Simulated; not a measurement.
A periodic model of amorphous IGZO (In6Ga12Zn9O35): The frame is taken from the quench, at a set temperature of 300 K (mean kinetic temperature of the stretch 321 K), run with the CHGNet potential and a short-range wall. O atoms were pushed apart under 1.9 Å during the dynamics, to hinder bonds among them. The volume is set by the preparation, not predicted. It is a model cell: composition and starting density were chosen by hand, and all elements were melted together. Formal charges leave 2 electrons over. The stretch lasted under a few ps.

```xyz
62
Lattice="9.1596 0.0000 0.0000 0.0000 9.1596 0.0000 0.0000 0.0000 9.1596" Properties=species:S:1:pos:R:3 pbc="T T T"
In     4.1108     8.0576     7.0103
In     6.2350     4.4411     3.8157
In     2.9471     5.3692     3.8910
In     7.0854     5.8465     7.2760
In     0.7090     2.5971     2.9497
In     2.2472     1.8186     6.2943
Ga     7.4065     8.7126     6.6292
Ga     1.1882     4.9379     7.0958
Ga     0.2303     8.5329     2.4842
Ga     8.7956     5.5183     1.1487
Ga     5.6728     4.5349     0.5885
Ga     8.7083     5.7044     4.1461
Ga     4.2896     4.5463     6.7449
Ga     8.0453     2.7539     5.8310
Ga     3.1221     8.9081     3.6672
Ga     5.3968     1.4544     5.1924
Ga     8.9244     2.0113     8.5645
Ga     2.3221     1.0076     0.3346
Zn     7.2487     8.5320     0.4079
Zn     4.4443     7.5479     1.1830
Zn     5.4604     1.8099     8.4237
Zn     6.7475     1.4066     2.0692
Zn     1.1531     7.5203     5.5845
Zn     6.0590     7.8320     3.4967
Zn     1.5006     7.3125     8.6680
Zn     4.0311     2.5251     2.3881
Zn     2.5958     4.2654     0.5610
O      8.5172     0.9635     2.8764
O      8.8959     7.4681     0.9990
O      0.4401     7.2598     3.7669
O      0.6482     2.3986     4.9973
O      8.8551     4.5395     2.6518
O      4.2105     5.6313     0.8712
O      4.3949     4.0763     4.7955
O      5.6207     3.8088     8.0085
O      5.8849     3.2061     1.9082
O      2.1093     6.6471     7.0427
O      5.0503     6.1387     6.6867
O      6.7029     2.5181     4.4851
O      1.0868     5.3452     0.0282
O      1.2307     5.2037     5.0868
O      1.9777     0.0289     2.0842
O      2.6906     3.7724     7.2007
O      0.9466     2.5552     0.8290
O      4.2444     1.2648     3.7241
O      6.3519     8.0076     7.9935
O      3.1857     8.3797     8.9218
O      2.6102     3.8220     2.5565
O      5.8341     8.7821     1.7934
O      7.2271     5.4854     0.1836
O      3.8444     7.1814     3.3328
O      6.2862     8.8301     5.1491
O      7.0783     6.2859     3.2971
O      7.5868     4.7638     5.4464
O      7.6566     1.3508     6.9226
O      2.5233     9.0388     5.4229
O      7.2715     1.5059     0.2184
O      1.2188     0.9692     8.0010
O      9.0536     3.5202     7.3601
O      4.3337     1.2164     6.7403
O      8.5820     7.3662     6.5195
O      3.7411     2.0803     0.4249
```

Level of theory: PBE, scalar-relativistic without spin-orbit coupling (plane waves to 420 eV, PAW). Sampling: the zone centre alone; Fermi-Dirac width 0.02 eV; no spin polarisation.

Problem. What static pressure (without the ions' kinetic part) does the frame have on this sampling and cutoff?

Solution. 4.66 GPa

Problem. Which atoms bear the largest forces, and how large is the r.m.s. force component?

Solution. Ga14 (2.38 eV/Å along [0.82, 0.48, -0.32]), Zn25 (1.76 eV/Å along [-0.27, 0.31, 0.91]), Ga13 (1.72 eV/Å along [0.17, -0.98, -0.07]), O38 (1.69 eV/Å along [0.01, 0.97, -0.24]), O62 (1.59 eV/Å along [0.82, 0.56, 0.14]), O36 (1.49 eV/Å along [-0.15, 0.82, 0.55]), O30 (1.45 eV/Å along [0.66, 0.75, -0.04]), O52 (1.40 eV/Å along [-0.91, 0.40, -0.10]). The r.m.s. component is 0.60 eV/Å.
